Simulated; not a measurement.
Take PbTiO3 (space group P4mm, No. 99; a = 3.860 Å, c = 4.260 Å) as the base. Axes: x, y, z lie along a, b, c of the conventional cell.

Calculations: PBEsol, PAW, 420 eV (no spin-orbit coupling).

The change: the cell is scaled by 1.0193 in all directions; the atoms relax in the strained cell.

Predict the stress tensor and what it implies for the stiffness.

Stress of the strained cell less that of the base (GPa, compression positive):
```
  -6.73    0.00    0.00
   0.00   -6.73    0.00
   0.00    0.00   -2.84
```

Then B = −ΔP/(ΔV/V₀) with ΔV/V₀ = 0.0590 gives secant stiffness values (nonlinear terms included at this strain): B (at held cell shape, above the free-shape value) ≈ 92 GPa.

As a check, the harmonic strain energy −½ V₀ Δσ:ε is 12 meV/atom; the computed energy rise is 14 meV/atom.

No phonon test of stability was made. All final runs are without spin polarisation.
